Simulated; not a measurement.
For SiO2 in the rutile structure at 875 K, quasi-harmonic approximation with DFT at the PBEsol level gives a volume expansion coefficient α_V = 25.11 × 10⁻⁶ K⁻¹, an isothermal bulk modulus B_T = 245.0 GPa, a molar volume V_m = 14.523 cm³/mol and C_V = 69.37 J/(mol K). Another polymorph of this substance is known too; which is more stable was not tested here. Dynamical quadrupoles are not included in the interpolation of the phonons between the solved wave vectors.

### Question
Work out the Grüneisen parameter, C_P and the adiabatic bulk modulus.

### Answer
γ = α_V B_T V_m / C_V = 1.29. C_P − C_V = α_V² B_T V_m T = 1.96 J/(mol K), so C_P = 71.33 J/(mol K). B_S = B_T C_P/C_V = B_T (1 + α_V γ T) = 252.0 GPa.

The PAW data sets were generated under PBE and serve the other functionals too.
